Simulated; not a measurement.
Diamond (C, lowered to Imma by the stress), PBE, rigid bands run with an electronic-structure code: Condition of this run: uniaxial stress along [110] of -55 GPa (compression positive) (the target of the relaxation). band gap 2.91 eV, N_c = 4.27e19 cm⁻³ and N_v = 6.11e18 cm⁻³ at 300 K, conductivity masses along x (a = (0.05, 1.83, 1.76) Å; b = (1.83, 0.05, 1.76) Å; c = (1.88, 1.88, 0.00) Å) of 0.314 mₑ (electrons) and 0.316 mₑ (holes). Take k_BT = 0.02585 eV.

Task: A film of it is 3 nm thick, with its normal along x. Estimate the confinement energies in an infinite well.

Result: ħ²π²/(2m t²) = 0.376 eV·nm²/(m/mₑ × t²) gives 133 meV for electrons and 132 meV for holes, so the gap would widen to about 3.18 eV. Finite barriers and nonparabolic bands lower this, and with several valleys or bands the heaviest mass along the normal sets the lowest level, not this average.

Task: Find the intrinsic carrier density and the intrinsic Fermi level.

Result: n_i = √(N_c N_v) exp(−E_g/2k_BT) = 1.62e19 × exp(−56.28) = 5.8e-6 cm⁻³. The level lies (k_BT/2) ln(N_v/N_c) = -25 meV from mid-gap (positive towards the conduction band). Each 0.1 eV added to the gap lowers n_i by a factor of 6.9.

Task: What built-in voltage has an abrupt junction with N_A = 1e17 and N_D = 1e18 cm⁻³, all dopants ionised?

Result: V_bi = E_g/e − (k_BT/e) ln(N_c N_v/(N_A N_D)) = 2.91 − 0.02585 × 7.87 = 2.71 V. It follows the computed gap one for one.

Rigid, parabolic bands with the computed gap; masses take one relaxation time for all states. Spin-orbit coupling is left out. Geometry: cell and atoms relaxed with PBEsol.
